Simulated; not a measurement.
**Volume per atom of WCl₄ (C2/m, No. 12; structure not from a measured cell) at several levels of theory**

No measured value is used here.

| level (code) | value (Å³/atom) |
|---|---|
| LDA | 21.31 |
| PBEsol | 24.94 |
| r²SCAN | 24.77 |
| r²SCAN-D4 | 23.49 |
| r²SCAN+rVV10 | 22.99 |

Density-functional levels without +SOC have no spin–orbit coupling. LDA: the run has no spin polarisation, so it can have missed a magnetic state. LDA, PBEsol, r²SCAN, r²SCAN-D4, r²SCAN+rVV10: the relaxation could not lower the start's symmetry, so the cell can be a saddle point above a distorted one. r²SCAN-D4: an interatomic distance lies near a switch of the dispersion term, which can move the relaxed cell. The program's density-functional and Hartree–Fock values are scalar-relativistic unless marked +SOC, with PAW data made under PBE.

The program is a first-principles code.
